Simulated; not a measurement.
## BaS: response to strain

Base system: BaS in the rock salt structure (space group Fm-3m, No. 225; a = 6.331 Å).

Strains are applied to the cell and any free atomic positions relax.

Computed with an electronic-structure code, PBEsol, PAW, cutoff 420 eV, without spin-orbit coupling.

Notes on the quantities. hole mass: degenerate bands, along [100].

```csv
change,electron mass,hole mass,smallest direct gap
base,"1.3 mₑ along k, 0.32 mₑ across (at X)","0.21, 2.6, 2.6 mₑ (at Γ)",2.13 eV
isotropic strain −3.00 %,"1.3 mₑ along k, 0.29 mₑ across (at X)","0.20, 2.7, 2.7 mₑ (at Γ)",1.87 eV
isotropic strain −2.50 %,"1.3 mₑ along k, 0.30 mₑ across (at X)","0.20, 2.7, 2.7 mₑ (at Γ)",1.92 eV
isotropic strain −2.00 %,"1.3 mₑ along k, 0.30 mₑ across (at X)","0.20, 2.6, 2.6 mₑ (at Γ)",1.96 eV
isotropic strain −1.50 %,"1.3 mₑ along k, 0.31 mₑ across (at X)","0.20, 2.6, 2.6 mₑ (at Γ)",2.01 eV
isotropic strain −1.00 %,"1.3 mₑ along k, 0.31 mₑ across (at X)","0.21, 2.6, 2.6 mₑ (at Γ)",(withheld)
isotropic strain +0.50 %,"1.3 mₑ along k, 0.32 mₑ across (at X)","0.21, 2.6, 2.6 mₑ (at Γ)",2.16 eV
isotropic strain +1.00 %,"1.3 mₑ along k, 0.33 mₑ across (at X)","0.22, 2.6, 2.6 mₑ (at Γ)",2.20 eV
isotropic strain +2.00 %,"1.3 mₑ along k, 0.33 mₑ across (at X)","0.22, 2.6, 2.6 mₑ (at Γ)",(withheld)
isotropic strain +3.00 %,(withheld),"0.23, 2.6, 2.6 mₑ (at Γ)",(withheld)
```

**Question.** Fill in the withheld entries from the trend.

**Answer.** 
- isotropic strain −1.00 %, smallest direct gap: 2.05 eV
- isotropic strain +2.00 %, smallest direct gap: 2.26 eV
- isotropic strain +3.00 %, electron mass: 1.3 mₑ along k, 0.34 mₑ across (at X)
- isotropic strain +3.00 %, smallest direct gap: 2.31 eV

Masses are band curvatures over ±0.01 Å⁻¹ around the edge. Along k means along the line from Γ to the band edge. Stability against distortions was not tested.
